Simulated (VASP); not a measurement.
## PbSe: energy against strain

PbSe (rock salt, Fm-3m, 29.429 Å³/atom and stress up to 0.09 GPa in the relaxed cell, cube axes along x, y and z) under an equal strain ε along x and y, with z held. r2SCAN in VASP (plane waves, PAW), 480 eV, 10×10×10 Γ-centred mesh, Gaussian smearing 0.05 eV; ions are relaxed, or left where forces stay under 0.02 eV/Å, within the symmetry of each cell.

Here s stands for strain and y for E less E0.

| strain (%) | E less E0 (meV/atom) |
|---|---|
| -1.50 | 6.96 |
| -1.00 | 3.20 |
| -0.50 | 0.90 |
| 0.00 | 0.00 |
| 0.50 | 0.40 |
| 1.00 | 2.03 |
| 1.50 | 4.83 |
| 3.00 | ? |

### Question
Fit y against s with a parabola, and predict the withheld value at s = 3.00.

### Answer
Least squares gives y = -0.004 - 0.6593·s + 2.6214·s². Residuals (row less fit): 0.077, -0.077, -0.081, 0.004, 0.078, 0.072, -0.075; standard error 0.094 (degrees of freedom: 4). Twice the quadratic coefficient over the volume, 2 × 2.6214 meV × 10⁴ × 0.1602 / 29.429 Å³, is the elastic constants 2(C11 + C12) = 285 ± 4 GPa (± standard error of the fit, which holds the terms cut off). At the withheld row, y = -0.004 - 0.6593 × 3.0 + 2.6214 × 3.0² = 21.611 meV/atom. The calculation gives 19.54 meV/atom, 2.071 meV/atom below the prediction (10.6 % of the range of y in the table). The row lies outside the fitted rows, so this is an extrapolation. From the scatter of the fitted rows alone, a prediction at this place has a standard error of 0.359 meV/atom, so the miss is 5.8 times that.

A polynomial of degree 3 through the 12 other runs of the series gives 19.45 there, so most of the miss is curvature that the fit leaves out. Spin-orbit coupling is left out, which can shift these values for the heavy elements here. Rows are the converged runs of the series near zero and its far end; series whose fitted rows scatter by over a few per cent of the range, as at a crossing or softening among them, aren't shown in this form, nor equations of state whose B0' disagrees with the runs' pressures. Most that stay on the fit to the last digits aren't either.
